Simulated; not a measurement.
hexagonal WC (1 0 0) on cubic SrTiO3 (0 0 1) (film strained to the substrate, started from cuts of the bulks and a machine-learned relaxation; slabs Sr4O10Ti3 and W8C8, which can lie off the formulas)

A periodic stack without vacuum, hexagonal WC (1 0 0) on cubic SrTiO3 (0 0 1) (film strained to the substrate, started from cuts of the bulks and a machine-learned relaxation; slabs Sr4O10Ti3 and W8C8, which can lie off the formulas): substrate slab Sr4O10Ti3, film W8C8, surface cells [[0, 1], [-1, 0]] and [[-1, 1], [-1, -1]], film strained by -4.7 and -2.2 %, outermost planes OSr/OSr and W/C as cut, which need not be the usual terminations and can put a slab off its formula.

The start was prepared with a machine-learned potential, and the result is one local minimum, with the in-plane cell held and forces under 0.04 eV/Å; the film can end far from its bulk form.

Method: PBE (plane waves to 420 eV, PAW). Spin–orbit coupling is left out; the runs are not spin-polarised. Its k-point mesh 8×8×1, Fermi–Dirac width 0.05 eV.

The interface area is 15.5 Å². The period comes out as 26.35 Å. The heights between the nearest atoms of the two slabs at the two interfaces comes out as 1.90 and 2.51 Å. The Sr–W contacts across the interfaces within 1.22 times the sum of covalent radii is 9, mean 3.85 Å and the C–Sr contacts across the interfaces within 1.22 times the sum of covalent radii comes out as 4, mean 3.19 Å. The O–W contacts across the interfaces within 1.22 times the sum of covalent radii is 1, mean 1.90 Å.

```yaml
crystal:
  lattice:
    - [3.93644, 0.00034, -0.05267]
    - [0.00037, 3.93643, 0.05329]
    - [-0.68309, -1.27988, 26.34436]
  atoms:
    - { symbol: Sr, position: [0.99788, 0.01885, 0.03826] }
    - { symbol: O, position: [0.51624, 0.50562, 0.05088] }
    - { symbol: Sr, position: [0.05142, 0.04142, 0.19328] }
    - { symbol: Ti, position: [0.52909, 0.52654, 0.11813] }
    - { symbol: O, position: [0.03509, 0.52432, 0.12826] }
    - { symbol: O, position: [0.53605, 0.02536, 0.12825] }
    - { symbol: O, position: [0.55635, 0.54345, 0.20740] }
    - { symbol: Sr, position: [0.09410, 0.07634, 0.34948] }
    - { symbol: Ti, position: [0.57386, 0.55957, 0.27503] }
    - { symbol: O, position: [0.07755, 0.56114, 0.28567] }
    - { symbol: O, position: [0.57756, 0.06116, 0.28567] }
    - { symbol: O, position: [0.59879, 0.57904, 0.36435] }
    - { symbol: Sr, position: [0.13649, 0.11157, 0.50551] }
    - { symbol: Ti, position: [0.61649, 0.59478, 0.43158] }
    - { symbol: O, position: [0.12055, 0.59678, 0.44372] }
    - { symbol: O, position: [0.62046, 0.09669, 0.44372] }
    - { symbol: O, position: [0.64718, 0.61544, 0.53547] }
    - { symbol: W, position: [0.66676, 0.63128, 0.60748] }
    - { symbol: W, position: [0.17142, 0.13559, 0.62539] }
    - { symbol: C, position: [0.67826, 0.14162, 0.65151] }
    - { symbol: C, position: [0.17846, 0.64169, 0.65151] }
    - { symbol: W, position: [0.94635, 0.90757, 0.71783] }
    - { symbol: W, position: [0.44556, 0.40678, 0.71783] }
    - { symbol: C, position: [0.95358, 0.41629, 0.75139] }
    - { symbol: C, position: [0.45601, 0.91384, 0.75140] }
    - { symbol: W, position: [0.22212, 0.18017, 0.81620] }
    - { symbol: W, position: [0.72201, 0.68007, 0.81614] }
    - { symbol: C, position: [0.23138, 0.68736, 0.84945] }
    - { symbol: C, position: [0.73008, 0.18864, 0.84944] }
    - { symbol: W, position: [0.49892, 0.45219, 0.91484] }
    - { symbol: W, position: [0.99912, 0.95193, 0.91411] }
    - { symbol: C, position: [0.50463, 0.96136, 0.94298] }
    - { symbol: C, position: [0.00384, 0.46094, 0.94299] }
```
